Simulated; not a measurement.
## VPt3 (Pm-3m, No. 221; start mp-372; another space group than a measured phase of this formula)

All values below come from PBEsol (plane waves, PAW).

Settings: plane-wave cutoff 500 eV, 14×14×14 k mesh, Fermi–Dirac smearing 0.1 eV, spin-polarised start, scalar-relativistic PAW data made under PBE.

Cell (relaxed at this level):

```
Pt3V
1.0
    3.87067     0.00000     0.00000
    0.00000     3.87067     0.00000
    0.00000     0.00000     3.87067
V Pt
1 3
Direct
  0.00000   0.00000   0.00000
  0.50000   0.50000   0.00000
  0.00000   0.50000   0.50000
  0.50000   0.00000   0.50000
```

```json
{
 "magnetic moment (largest site, within a sphere)": "1.36 μB",
 "band_gap": "none"
}
```

Note: the magnetic order was assumed, not searched for or taken from measurement; the relaxation could not lower the start's symmetry, so the cell can be a saddle point above a distorted one.

Moments are spin moments.

Spin–orbit coupling is not included.

A start named mp-… is a Materials Project structure, which can be a computed phase never made.

The program is a code for electronic structure.
